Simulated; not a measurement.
Carrier properties of In2O3 (R-3c)

```xyz
10
Lattice="2.7563 1.5914 4.8450 -2.7563 1.5914 4.8450 0.0000 -3.1827 4.8450" Properties=species:S:1:pos:R:3 pbc="T T T"
In     0.0000     0.0000     9.3396
In     0.0000     0.0000     5.1952
In     0.0000     0.0000    12.4627
In     0.0000     0.0000     2.0722
O     -1.9409    -0.1791     6.0562
O      1.9409     0.1791     8.4787
O      1.1255    -1.5914     6.0562
O     -1.1255     1.5914     8.4787
O      0.8154     1.7704     6.0562
O     -0.8154    -1.7704     8.4787
```

Calculation: PBEsol, rigid bands (plane waves, PAW, scalar-relativistic). Geometry: cell and atoms relaxed with PBEsol.

The band gap is 1.11 eV and the electron conductivity mass (300 K, dilute) is 0.161 mₑ. The effective density of states N_c (300 K) is 1.5e18 cm⁻³ and the density-of-states mass, electrons comes out as 0.156 mₑ. The Seebeck coefficient, n-type 1e19 cm⁻³, 300 K is -96 μV/K and the best n-type power factor at 300 K for τ = 10 fs (best axis; densities from 1e16 to 1e21 cm⁻³ tried, whether or not they can be reached) is 1.52 μW/(cm·K²) at 3e18 cm⁻³.

Rigid bands; masses and Seebeck coefficients take one relaxation time τ for all states and one kind of carrier; polarons and phonon drag are left out. Spin-orbit coupling is left out.

In2O3 (R-3c) is not the form stable at room temperature and pressure; it is a metastable, high-pressure, high- or low-temperature or hypothetical form.
